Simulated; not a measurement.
Unnamed-code run on Sn (I4_1/amd, 2 atoms in the cell): self-consistent single point

Computed with PBE, PAW files (plane waves; the unnamed code).

Input:

Unnamed-code input:
```yaml
# Sn
crystal:
  lattice:
    - [-2.93190800, 2.93190800, 1.59482200]
    - [2.93190800, -2.93190800, 1.59482200]
    - [2.93190800, 2.93190800, -1.59482200]
  atoms:
    - { symbol: Sn, position_ang: [0.00000000, 2.93190800, 0.79741100] }
    - { symbol: Sn, position_ang: [0.00000000, 0.00000000, 0.00000000] }
basis:
  ecutwfc: 420.0
kpoints:
  mp_grid: { grid: [9, 9, 9], shift: [0.5, 0.5, 0.5] }
hamiltonian:
  xc: pbe
  pseudopotentials: { paw: { folder: ./paw }, kind: paw }
scf:
  occupations: { method: methfessel_paxton, width: 0.1 }
output:
  forces: true
  eigenvalues: true
  stress: true
```

The program printed (abridged):

```
Pseudopotentials: kind: paw
Pseudopotential: Sn, paw, valence charge 14
Crystal: 2 atoms, lattice volume = 54.837 Å³
Basis set: ecut = 420 eV, 1109 PW (Γ), exchange–correlation on 60×60×60 points (8 copies of the dense FFT grid, shifted against one another)
Bands: 18, of which v1, the nominal top of the filled ones, is band 14 counted from 1 (13 counted from 0)
Symmetry: 16 space group operations
Space group: I41/amd (ITA 141), of the structure as read, at distance tolerance 3.8e-5 Å
k-points: 75 of 729
Initial density: superposition of atomic densities (chi_scale 0.1, normalization cell)
Initial wavefunctions: pseudopotential atomic-orbital guess
Eigensolver: davidson
Functional: x = pbe(κ = 0.804, μ = 0.2195149727645171), c = pbe(β = 0.06672455060314922)
SCF iter   1: F=—  HF=-12048.487237 eV  |F-HF|=—  |Δ(HF+E_count)|=         —  Δρ=1.38e-2  dr2=9.53e-2  ethr=3.10e-3  ⟨swp⟩=6.0  Hψ=7063  notcnv=0
all-band conjugate gradients solve this SCF's bands
preconditioner: auto → none
SCF iter   2: F=—  HF=-12048.473770 eV  |F-HF|=—  |Δ(HF+E_count)|=   1.35e-2  S|Δr|=    0.00e0  Δρ=6.73e-3  dr2=1.68e-2  ethr=3.41e-4  ⟨swp⟩=3.0  Hψ=3138  notcnv=0  defer=10
SCF iter   3: F=—  HF=-12048.476626 eV  |F-HF|=—  |Δ(HF+E_count)|=   2.86e-3  S|Δr|=    0.00e0  Δρ=1.20e-3  dr2=5.62e-4  ethr=5.99e-5  ⟨swp⟩=1.0  Hψ=1340  notcnv=0  defer=10
SCF iter   4: F=—  HF=-12048.476810 eV  |F-HF|=—  |Δ(HF+E_count)|=   1.84e-4  S|Δr|=    0.00e0  Δρ=1.31e-4  dr2=5.99e-6  ethr=2.01e-6  ⟨swp⟩=2.8  Hψ=2425  notcnv=0  defer=10
SCF iter   5: F=—  HF=-12048.476821 eV  |F-HF|=—  |Δ(HF+E_count)|=   1.05e-5  S|Δr|=    0.00e0  Δρ=1.68e-5  dr2=1.24e-7  ethr=2.14e-8  ⟨swp⟩=2.0  Hψ=2396  notcnv=0  defer=10
SCF iter   6: F=-12048.476821 eV  HF=-12048.476821 eV  |F-HF|=1.61e-9  |Δ(HF+E_count)|=   5.96e-8  S|Δr|=    0.00e0  Δρ=2.56e-6  dr2=2.22e-9  ethr=3.57e-10  ⟨swp⟩=7.2  Hψ=6457  notcnv=0
SCF 1 converged in 6 iterations: F = -12048.476821 eV  dr2 = 2.22e-9
SCF converged after 6 iterations
Stability not checked (fill_not_monotonic)
Free energy (F): -12048.476821 eV
Harris-Foulkes:  -12048.476821 eV  (|F-HF|=1.61e-9)
Internal energy: -12048.477514 eV  (E = F + TS)
E sigma→0 (E₀):  -12048.476994 eV
Entropy (-TS):   0.000693 eV (0.347 meV/atom)
Fermi energy:    10.610842 eV
--- Per-component energies (eV) ---
  E_band       = -166.240062
  E_kinetic    = 334.933873
  E_local      = -2031.794093  (includes V_loc(G=0)·N_el)
  E_nonlocal   = 289.773273
  E_hartree    = 1023.755369
  E_xc         = -251.456846
  E_vxc        = -160.131228  (∫ρ·V_xc dr)
  E_paw        = -8738.457303  (= ΣΔE_a)
  E_vpaw       = -646.530719  (= ΣTr[D̂ρ^β])
  E_aug_tail   = 0.000589  (compensation charges beyond the density's cutoff)
  E_ewald      = -2675.232375
  E_smearing   = 0.000693  (= −TS)
  E_closure    = 0.000000  (closes the sum)
  Σ components = -12048.476821   (vs F -12048.476821, Δ=0.00e0)
--- Forces (eV/Å), atoms counted from 1 ---
  atom   1  Sn     0.00000000    -0.00000000     0.00000000
  atom   2  Sn     0.00000000    -0.00000000     0.00000000
  max |Σ_I F_I| component: 2.08e-17 eV/Å
--- Stress (GPa, compression-positive) ---
        2.016559      -0.000000      -0.000000
       -0.000000       2.016559       0.000000
        0.000000       0.000000       1.334436
  P = ⅓ Tr σ = 1.7892 GPa (17.892 kbar)
  The stress holds the Pulay correction. Without it, at fixed plane waves, as pw.x and ABINIT print it: P = 1.7790 GPa
--- Band table (eV; the first three rows and the last of 75) ---
  k-point 0: bands = ["-10.9793", "-10.8961", "-10.8567", "-10.8419", "-10.7341", "-10.7260", "-10.7122", "-10.7072", "-10.6254", "-10.5239", "-0.1085", "6.3096", "9.0028", "9.4905", "14.2983", "15.2680", "15.5660", "16.2802"]
  k-point 1: bands = ["-10.9526", "-10.9011", "-10.8604", "-10.8335", "-10.7450", "-10.7096", "-10.7071", "-10.6987", "-10.6422", "-10.5496", "0.2217", "4.9722", "9.3820", "10.3190", "14.2443", "14.9961", "15.4380", "15.7043"]
  k-point 2: bands = ["-10.9121", "-10.9044", "-10.8792", "-10.7997", "-10.7732", "-10.7050", "-10.6898", "-10.6825", "-10.6663", "-10.5846", "0.7709", "3.6668", "10.0013", "11.0850", "13.0476", "13.9277", "15.0392", "15.2638"]
  k-point 74: bands = ["-10.9292", "-10.9292", "-10.7348", "-10.7348", "-10.7242", "-10.7242", "-10.7151", "-10.7151", "-10.7032", "-10.7032", "3.1208", "3.1208", "5.9030", "5.9030", "15.6808", "15.6808", "19.9273", "19.9273"]
```

The run converged in 6 iterations.

The starting cell comes from a database of computed structures (which also holds hypothetical and non-ambient phases and stackings), without a prior relaxation at this level. Its lattice was rescaled by a random factor within 2.5 % of one. The unnamed code's pressure includes its estimate of the finite-basis (Pulay) stress.
